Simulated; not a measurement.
A stack in vacuum: 2 layers of WSe2, twisted by 21.8° from the antiparallel setting (WSe2 trigonal-prismatic (1H)).

Level of theory: PBE+D3(BJ) (plane waves to 420 eV, PAW). Scalar-relativistic, without spin–orbit coupling; with elements this heavy it can move edges by tenths of an eV. Its k-point mesh 4×4×1, Fermi–Dirac width 0.01 eV. A dipole correction is on.

Problem. Predict its spacing, binding and gap.

Solution. gap between facing atomic planes: 3.32 Å
step of the vacuum level across the stack (top less bottom): 0.00 eV
interaction energy of the frozen layers: -29.2 meV/Å²
interaction energy without the D3 term at this geometry: +6.3 meV/Å²
PBE gap over the mesh and listed points off it: 1.54 eV
valence and conduction edges under the vacuum level of the lower face: 5.05 and 3.51 eV
